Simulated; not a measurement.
Subject: the energy of configuration A over configuration B. The value is E(A) − E(B).

Cell A: a stack of composition Ni6C2 built on Ni (fcc, Fm-3m) (111), with 6 atoms on that crystal's sites, 8 atoms, hexagonal cell of 2.46 Å (5.2 Å²), symmetry P3m1 within 0.02 Å, 12.2 Å thick under 16 Å of vacuum, in-plane vectors held at the crystal's, which may strain the added film; planes from bottom to top: Ni × 6 | C2, its two faces unlike (dipole correction applied); spin state with PBE: parallel moments, net moment 3.7 μB a cell, k-point mesh 21×21×1.
```
CELL_PARAMETERS angstrom
      2.46089     0.00000     0.00000
      1.23045     2.13119     0.00000
      0.00000     0.00000    28.12282
ATOMIC_POSITIONS crystal
  Ni 0.33333 0.33333 0.28364
  Ni 0.66667 0.66667 0.35500
  Ni 0.00000 0.00000 0.42650
  Ni 0.33333 0.33333 0.49804
  Ni 0.66667 0.66667 0.56932
  Ni 0.00000 0.00000 0.64063
  C  0.00000 0.00000 0.71812
  C  0.33333 0.33333 0.71833
```

Cell B: a stack of composition Ni6C2 built on Ni (fcc, Fm-3m) (111), with 6 atoms on that crystal's sites, 8 atoms, hexagonal cell of 2.46 Å (5.2 Å²), symmetry P3m1 within 0.02 Å, 13.1 Å thick under 16 Å of vacuum, in-plane vectors held at the crystal's, which may strain the added film; planes from bottom to top: Ni × 6 | C2, its two faces unlike (dipole correction applied), in two parts with no bond between them, 3.1 Å apart at the widest; spin state with PBE: parallel moments, net moment 3.8 μB a cell, k-point mesh 21×21×1.
```
CELL_PARAMETERS angstrom
      2.46089     0.00000     0.00000
      1.23045     2.13119     0.00000
      0.00000     0.00000    29.30926
ATOMIC_POSITIONS crystal
  Ni 0.33333 0.33333 0.27454
  Ni 0.66667 0.66667 0.34304
  Ni 0.00000 0.00000 0.41167
  Ni 0.33333 0.33333 0.48031
  Ni 0.66667 0.66667 0.54888
  Ni 0.00000 0.00000 0.61726
  C  0.00000 0.00000 0.72219
  C  0.33333 0.33333 0.72224
```

All numbers come from an electronic-structure code, plane waves with PAW, its PAW set soft_1, cutoff 420 eV. The structures are at rest with PBE+D3(BJ), within the held lattices; other levels are single points on them. Neutral cells; Fermi-Dirac smearing of at most 0.10 eV in the solids, energies taken to zero width. The lattices are those relaxed with PBE+D3(BJ) or held as stated, so at other levels the solids can be strained, which adds to the spread. A dispersion term (D3(BJ), or D4 for r2SCAN) was computed beside these levels and is taken off wherever the name lacks it. Space groups of crystals are read within 0.01 Å. Static lattices, no vibrational contributions. The structures are the rest points that the relaxations reached, not proven lowest. Spin states are those reached from the starting moments, not proven ground states. No correction for cell size. Cell A has symmetry P3m1 within 0.02 Å and got no random move, so less symmetric positions, which may lie lower, weren't tried. Cell B has symmetry P3m1 within 0.02 Å and got no random move, so less symmetric positions, which may lie lower, weren't tried.

Levels: PBE, PBE+D3(BJ), LDA, PBEsol, RPBE.

Task: Which lies lower at each level?

Result: B: PBE (0.07), RPBE (0.15); too close to call: PBE+D3(BJ) (0.03); A: LDA (-0.17), PBEsol (-0.10) (values in eV; within 0.05 eV of zero counts as too close to call). The levels shown span 0.32 eV, from LDA (-0.17) to RPBE (0.15). They disagree on the sign.
